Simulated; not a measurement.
Input:

```yaml
crystal:
  lattice:
    - [6.83194, 0.00000, 0.00000]
    - [3.41597, 5.91663, 0.00000]
    - [0.00000, 0.00000, 18.10854]
  atoms:
    - { symbol: I, position: [0.33341, 0.18467, 0.41363] }
    - { symbol: I, position: [0.98193, 0.83341, 0.41363] }
    - { symbol: I, position: [0.68467, 0.48193, 0.41363] }
    - { symbol: Cr, position: [0.00000, 0.50000, 0.49993] }
    - { symbol: Cr, position: [0.66667, 0.16667, 0.50007] }
    - { symbol: I, position: [0.33326, 0.48200, 0.58637] }
    - { symbol: I, position: [0.68474, 0.83326, 0.58637] }
    - { symbol: I, position: [0.98200, 0.18474, 0.58637] }
```

Spin-polarised, with starting moments of sign I0 I0 I0 Cr+ Cr+ I0 I0 I0.

All numbers come from plane-wave PAW DFT at the PBE-D3(BJ) level (unnamed code 420 eV), without spin-orbit coupling, earlier PAW set. Γ-centred 6×6×1 mesh, Fermi–Dirac width 0.05 eV. The cell is a slab with vacuum along z.

### Question
Predict the electron mass and gap character.

### Answer
The electron mass (in-plane principal values) comes out as 1.6, 1.7 mₑ (off the special points) and the gap character is indirect, K–Γ (80 % along) → k = (0.167, 1/3, 0) in the run's primitive reciprocal basis. The gap is only just indirect (1.284 eV, against 1.290 eV for the smallest direct gap found). The top of the valence band is nearly flat around Γ: at k = (0.125, 0.125, 0) it lies only 0.0003 eV lower, so the exact place of the valence edge depends on the k-points sampled.

Other magnetic orders, which the real material may have, were not ruled out. Spin-orbit coupling, missing from the scalar runs, can matter with I. Masses are band curvatures over ±0.01 Å⁻¹ around the edge. No phonon test of stability was made. The cell was made from CrI$_{3}$ in the BiI3 type structure (space group R-3, No. 148; ferromagnetic; layered, stacked along the Cartesian z axis) by this change: a free-standing slab of 1 layer (8 atoms, 8 a layer) is cut normal to the stacking axis, with 15 Å of vacuum and the in-plane cell relaxed.
